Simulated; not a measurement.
Step 8 of the relaxation of C interstitial in MgB2 (P6/mmm), charge 0: positions (Å) and forces (eV/Å). Level of theory: PBE, PAW (plane waves to 420 eV). 4×4×4 shifted k-points, no spin polarisation. The relaxation began from host sites. No random moves were made, so the site's symmetry is held. Other starts of this defect can end lower.

```
109
Lattice="9.2264 0.0000 0.0000 0.0000 10.6538 0.0000 0.0000 0.0000 10.5707" Properties=species:S:1:pos:R:3:forces:R:3 pbc="T T T"
Mg    -0.1281     0.0000    -0.2631   -0.0142    0.0000   -0.0779
Mg     1.5559     2.7026    -0.0536   -0.0034   -0.0466    0.0524
B     -0.0351     1.5243     1.7618    0.1123   -0.0003    0.0000
B      0.0299     3.5435     1.7618    0.1587   -0.0624    0.0000
B      1.7487     0.9803     1.7618   -0.1833    0.1245    0.0000
B      1.5450     4.4008     1.7618   -0.0268    0.1166    0.0000
Mg    -0.1281     0.0000     3.7867   -0.0142    0.0000    0.0779
Mg     1.5559     2.7026     3.5771   -0.0034   -0.0466   -0.0524
B     -0.0156     1.7938     5.3087    0.0034   -0.0240   -0.0351
B     -0.0123     3.5548     5.2922    0.0076    0.0035   -0.0043
B      1.5324     0.8897     5.2862   -0.0158    0.0119    0.0066
B      1.5302     4.4449     5.2937   -0.0030    0.0110   -0.0046
Mg    -0.0111     0.0000     7.0472   -0.0042    0.0000    0.0000
Mg     1.5300     2.6697     7.0472   -0.0054    0.0028    0.0000
B     -0.0156     1.7938     8.7856    0.0034   -0.0240    0.0351
B     -0.0123     3.5548     8.8021    0.0076    0.0035    0.0043
B      1.5324     0.8897     8.8081   -0.0158    0.0119   -0.0066
B      1.5302     4.4449     8.8006   -0.0030    0.0110    0.0046
Mg     0.0008     5.3269    -0.0088    0.0038    0.0000   -0.0099
Mg     1.5559     7.9511    -0.0536   -0.0034    0.0466    0.0524
B      0.0299     7.1103     1.7618    0.1587    0.0624    0.0000
B     -0.0351     9.1294     1.7618    0.1123    0.0003    0.0000
B      1.5450     6.2530     1.7618   -0.0268   -0.1166    0.0000
B      1.7487     9.6735     1.7618   -0.1833   -0.1245    0.0000
Mg     0.0008     5.3269     3.5324    0.0038    0.0000    0.0099
Mg     1.5559     7.9511     3.5771   -0.0034    0.0466   -0.0524
B     -0.0123     7.0990     5.2922    0.0076   -0.0035   -0.0043
B     -0.0156     8.8600     5.3087    0.0034    0.0240   -0.0351
B      1.5302     6.2088     5.2937   -0.0030   -0.0110   -0.0046
B      1.5324     9.7640     5.2862   -0.0158   -0.0119    0.0066
Mg    -0.0126     5.3269     7.0472    0.0033    0.0000    0.0000
Mg     1.5300     7.9840     7.0472   -0.0054   -0.0028    0.0000
B     -0.0123     7.0990     8.8021    0.0076   -0.0035    0.0043
B     -0.0156     8.8600     8.7856    0.0034    0.0240    0.0351
B      1.5302     6.2088     8.8006   -0.0030   -0.0110    0.0046
B      1.5324     9.7640     8.8081   -0.0158   -0.0119   -0.0066
Mg     3.1494     0.0000    -0.0714    0.0185    0.0000   -0.0068
Mg     4.6260     2.6812    -0.0040   -0.0122    0.0003    0.0274
B      3.1389     1.7909     1.7618    0.0667    0.1810    0.0000
B      3.0964     3.5773     1.7618   -0.0165   -0.0596    0.0000
B      4.6480     0.8866     1.7618   -0.0251   -0.0800    0.0000
B      4.6221     4.4453     1.7618    0.0016   -0.0312    0.0000
Mg     3.1494     0.0000     3.5950    0.0185    0.0000    0.0068
Mg     4.6260     2.6812     3.5276   -0.0122    0.0003   -0.0274
B      3.0725     1.7842     5.2958   -0.0061   -0.0168   -0.0155
B      3.0712     3.5520     5.2905   -0.0007    0.0145    0.0035
B      4.6025     0.8928     5.3007    0.0049    0.0031    0.0006
B      4.6088     4.4468     5.2854    0.0017   -0.0087    0.0049
Mg     3.0633     0.0000     7.0472    0.0036    0.0000    0.0000
Mg     4.6034     2.6733     7.0472   -0.0091    0.0032    0.0000
B      3.0725     1.7842     8.7985   -0.0061   -0.0168    0.0155
B      3.0712     3.5520     8.8038   -0.0007    0.0145   -0.0035
B      4.6025     0.8928     8.7936    0.0049    0.0031   -0.0006
B      4.6088     4.4468     8.8089    0.0017   -0.0087   -0.0049
Mg     3.0840     5.3269     0.0069    0.0085    0.0000    0.0016
Mg     4.6260     7.9725    -0.0040   -0.0122   -0.0003    0.0274
B      3.0964     7.0765     1.7618   -0.0165    0.0596    0.0000
B      3.1389     8.8628     1.7618    0.0667   -0.1810    0.0000
B      4.6221     6.2085     1.7618    0.0016    0.0312    0.0000
B      4.6480     9.7672     1.7618   -0.0251    0.0800    0.0000
Mg     3.0840     5.3269     3.5166    0.0085    0.0000   -0.0016
Mg     4.6260     7.9725     3.5276   -0.0122   -0.0003   -0.0274
B      3.0712     7.1018     5.2905   -0.0007   -0.0145    0.0035
B      3.0725     8.8695     5.2958   -0.0061    0.0168   -0.0155
B      4.6088     6.2070     5.2854    0.0017    0.0087    0.0049
B      4.6025     9.7610     5.3007    0.0049   -0.0031    0.0006
Mg     3.0684     5.3269     7.0472   -0.0018    0.0000    0.0000
Mg     4.6034     7.9804     7.0472   -0.0091   -0.0032    0.0000
B      3.0712     7.1018     8.8038   -0.0007   -0.0145   -0.0035
B      3.0725     8.8695     8.7985   -0.0061    0.0168    0.0155
B      4.6088     6.2070     8.8089    0.0017    0.0087   -0.0049
B      4.6025     9.7610     8.7936    0.0049   -0.0031   -0.0006
Mg     6.1226     0.0000    -0.0234   -0.0032    0.0000    0.0048
Mg     7.6756     2.6602    -0.0072   -0.0127    0.0081   -0.0281
B      6.1340     1.8094     1.7618    0.0526    0.0280    0.0000
B      6.1558     3.5701     1.7618   -0.0205    0.0757    0.0000
B      7.5641     0.8761     1.7618   -0.0292   -0.0444    0.0000
B      7.7183     4.3978     1.7618    0.0167    0.0203    0.0000
Mg     6.1226     0.0000     3.5470   -0.0032    0.0000   -0.0048
Mg     7.6756     2.6602     3.5307   -0.0127    0.0081    0.0281
B      6.1342     1.7854     5.3048    0.0114   -0.0052   -0.0081
B      6.1407     3.5517     5.2854    0.0000    0.0105   -0.0004
B      7.6518     0.8954     5.3311   -0.0124    0.0297    0.0049
B      7.6786     4.4450     5.2866    0.0052    0.0022   -0.0037
Mg     6.1250     0.0000     7.0472    0.0031    0.0000    0.0000
Mg     7.6727     2.6767     7.0472    0.0041   -0.0012    0.0000
B      6.1342     1.7854     8.7895    0.0114   -0.0052    0.0081
B      6.1407     3.5517     8.8089    0.0000    0.0105    0.0004
B      7.6518     0.8954     8.7632   -0.0124    0.0297   -0.0049
B      7.6786     4.4450     8.8078    0.0052    0.0022    0.0037
Mg     6.1586     5.3269     0.0135   -0.0131    0.0000    0.0022
Mg     7.6756     7.9936    -0.0072   -0.0127   -0.0081   -0.0281
B      6.1558     7.0836     1.7618   -0.0205   -0.0757    0.0000
B      6.1340     8.8444     1.7618    0.0526   -0.0280    0.0000
B      7.7183     6.2560     1.7618    0.0167   -0.0203    0.0000
B      7.5641     9.7776     1.7618   -0.0292    0.0444    0.0000
Mg     6.1586     5.3269     3.5101   -0.0131    0.0000   -0.0022
Mg     7.6756     7.9936     3.5307   -0.0127   -0.0081    0.0281
B      6.1407     7.1020     5.2854    0.0000   -0.0105   -0.0004
B      6.1342     8.8684     5.3048    0.0114    0.0052   -0.0081
B      7.6786     6.2088     5.2866    0.0052   -0.0022   -0.0037
B      7.6518     9.7584     5.3311   -0.0124   -0.0297    0.0049
Mg     6.1435     5.3269     7.0472   -0.0021    0.0000    0.0000
Mg     7.6727     7.9771     7.0472    0.0041    0.0012    0.0000
B      6.1407     7.1020     8.8089    0.0000   -0.0105    0.0004
B      6.1342     8.8684     8.7895    0.0114    0.0052    0.0081
B      7.6786     6.2088     8.8078    0.0052   -0.0022    0.0037
B      7.6518     9.7584     8.7632   -0.0124   -0.0297   -0.0049
C      0.6022     0.0000     1.7618   -0.0654    0.0000    0.0000
```

The cell's energy here lies 0.018 eV above the relaxed end, reached after 14 steps.
